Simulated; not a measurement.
**AlN, response to strain**

Consider AlN in the zinc blende structure (space group F-43m, No. 216).

```yaml
crystal:
  lattice:
    - [0.00000, 2.20159, 2.20159]
    - [2.20159, 0.00000, 2.20159]
    - [2.20159, 2.20159, 0.00000]
  atoms:
    - { symbol: Al, position: [0.00000, 0.00000, 0.00000] }
    - { symbol: N, position: [0.25000, 0.25000, 0.25000] }
```

Cartesian axes are those of the cell as printed.

Strains are applied to the cell and any free atomic positions relax; under biaxial strain the out-of-plane vector relaxes too.

All numbers come from PBE (PAW, no spin-orbit coupling).

| biaxial strain, plane normal [111], relaxed out of plane (%) | band gap (eV) |
|---|---|
| 0 | 3.31 |
| 0.42 | ? |
| 0.83 | 3.24 |
| 1.25 | 3.21 |
| 1.67 | 3.18 |
| 2.08 | 3.14 |
| 2.5 | 3.11 |

Problem. Fit E_g = E₀ + Dε (ε in %) to the rows shown and predict the withheld row.

Solution. Least squares on the printed values gives E₀ = 3.31 eV, D = -79.9 meV per % of strain (largest residual 0.00 eV); this predicts 3.28 eV, and the run gives 3.28 eV, in agreement.

Stability against distortions was not tested. This is not the structure that AlN has at room temperature and ambient pressure.
